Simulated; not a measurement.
A dielectric-response calculation of KLaS2 (R-3m, 4 atoms in the cell) with the program.

Computed with LDA (PW92), default PAW files made with PBE (plane waves).

```xyz
4
Lattice="2.1392 1.2351 7.2794 -2.1392 1.2351 7.2794 0.0000 -2.4702 7.2794" Properties=species:S:1:pos:R:3 pbc="T T T"
K      0.0000     0.0000    10.9191
La     0.0000     0.0000     0.0000
S      0.0000     0.0000    16.0888
S      0.0000     0.0000     5.7494
```

Reference input (self-consistent single point, DFT, LDA (PW92), plane waves, default PAW files made with PBE): basis.ecutwfc = 420 eV; kpoints.mp_grid.grid = 7 7 7; hamiltonian.xc = lda; hamiltonian.pseudopotentials = {kind: paw} (the program's default PAW files); scf.occupations.method = fermi_dirac; scf.occupations.width = 0.02 eV. This run's input differs from it in these lines:

Input:
```diff
@@ -14,3 +14,3 @@
 kpoints:
-  mp_grid: { grid: [7, 7, 7] }
+  mp_grid: { grid: [5, 5, 5] }
 hamiltonian:
@@ -19,7 +19,4 @@
 scf:
-  occupations: { method: fermi_dirac, width: 0.02 }
-output:
-  forces: true
-  eigenvalues: true
-  stress: true
+  occupations: { method: fixed }
+dielectric: {}
```

Output, abridged:

```
SCF iter   1: F=—  HF=-9319.191064 eV  |F-HF|=—  |Δ(HF+E_count)|=         —  Δρ=6.09e-3  dr2=5.68e-2  ethr=1.77e-3  ⟨swp⟩=4.5  Hψ=3286  notcnv=0  defer=28
all-band conjugate gradients solve this SCF's bands
preconditioner: auto → Resta (q_TF=auto, 2.203 Å⁻¹)
SCF iter   2: F=—  HF=-9319.177473 eV  |F-HF|=—  |Δ(HF+E_count)|=   1.36e-2  Δρ=2.69e-3  dr2=6.47e-3  ethr=1.77e-4  ⟨swp⟩=3.1  Hψ=1590  notcnv=0  defer=69
   [... lines left out ...]
SCF iter   6: F=—  HF=-9319.175544 eV  |F-HF|=—  |Δ(HF+E_count)|=   1.79e-4  Δρ=6.54e-6  dr2=7.59e-8  ethr=5.69e-9  ⟨swp⟩=2.0  Hψ=1060  notcnv=0  defer=1
SCF iter   7: F=—  HF=-9319.175544 eV  |F-HF|=—  |Δ(HF+E_count)|=   3.41e-8  Δρ=1.75e-6  dr2=4.33e-9  ethr=2.37e-10  ⟨swp⟩=2.0  Hψ=1401  notcnv=0  defer=1
SCF iter   8: F=—  HF=-9319.175544 eV  |F-HF|=—  |Δ(HF+E_count)|=   2.17e-9  Δρ=3.36e-7  dr2=2.25e-10  ethr=1.35e-11  ⟨swp⟩=2.0  Hψ=1256  notcnv=0  defer=1
SCF iter   9: F=-9319.175544 eV  HF=-9319.175544 eV  |F-HF|=3.64e-12  |Δ(HF+E_count)|=  1.64e-11  Δρ=7.56e-8  dr2=9.72e-12  ethr=1.00e-12  ⟨swp⟩=6.1  Hψ=3246  notcnv=0
SCF 1 converged in 9 iterations: F = -9319.175544 eV  dr2 = 9.72e-12
DFPT response loops at Γ: preconditioner auto → Resta (q_TF=auto, 2.203 Å⁻¹)  ε∞=4.8 (no band partly filled) …
── the response to a field inside a basis, on 8×8×8 k-points: an SCF that follows is theirs, and a resumed run solves both again ──
Crystal: 4 atoms, lattice volume = 115.398 Å³
Bands: 17, of which v1, the nominal top of the filled ones, is band 16 counted from 1 (15 counted from 0)
k-points: 60 of 512
Initial density: handed on by an earlier stage of this run
Initial wavefunctions: pseudopotential atomic-orbital guess (no wavefunctions were taken with the density)
Eigensolver: Dense (60 Hₖ)
   [... lines left out ...]
Free energy (F): -9319.175544 eV
Fermi energy:    4.888436 eV
   [... lines left out ...]
         0.00000   -0.00000   -1.81328
    site 3:
        -2.74294    0.00000    0.00000
         0.00000   -2.74294   -0.00000
         0.00000   -0.00000   -1.81328
  Z* charge neutrality: 2.433e-3 e pre-enforcement
  solved inside a basis spanned on kpoints, on 8×8×8 k-points, its susceptibility summed on 10×10×10: ε∞ is read to err by 1.5e-2, Z* by 2.1e-2 e (field_mesh …
```

The two SCFs (on 5×5×5 k-points, then on the response's 8×8×8) took 13 iterations in all. 

Summary of the result:
| Quantity | Value |
|---|---|
| Free energy E − TS (on the zero of these files) | -9319.1755 eV |
| Top of the valence band (on the code's own zero) | 4.89 eV |
| Gap on the k-point mesh | 2.56 eV |
| ε∞, ions clamped, response solved on 8×8×8 k-points (xx, yy, zz) | 5.31, 5.31, 4.00 |
| Born charges, response solved on 8×8×8 k-points (mean of the diagonal, e) | K 1.24, La 3.63, S -2.43, S -2.43 |

The starting cell comes from a database of computed structures (which also holds hypothetical and non-ambient phases and stackings), without a prior relaxation at this level. Its lattice was rescaled by up to half a per cent.

Cost on one core of a shared machine: roughly 2 min.
